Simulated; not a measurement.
TlBr: thickness series

Base system: TlBr in the CsCl type structure (space group Pm-3m, No. 221).

```xyz
2
Lattice="4.0530 0.0000 0.0000 0.0000 4.0530 0.0000 0.0000 0.0000 4.0530" Properties=species:S:1:pos:R:3 pbc="T T T"
Tl     0.0000     0.0000     0.0000
Br     2.0265     2.0265     2.0265
```

Cartesian axes are those of the cell as printed.

Free-standing slabs (2 atom(s) a layer) normal to [110] with 15 Å of vacuum; in-plane cell held at bulk.

Calculations: PBE/PAW, spin-orbit coupling left out, earlier PAW set.

Candidates:
(a) 6 layers
(b) 5 layers
(c) 4 layers
(d) 7 layers

Base values:

- Smallest direct gap = 2.00 eV

Question: Order them by smallest direct gap, highest first.

Answer: (c) 4 layers (2.40 eV), (a) 6 layers (2.21 eV), (b) 5 layers (2.15 eV), (d) 7 layers (2.11 eV)

Spin-orbit coupling, missing from the scalar runs, can matter with Tl. No phonon test of stability was made.
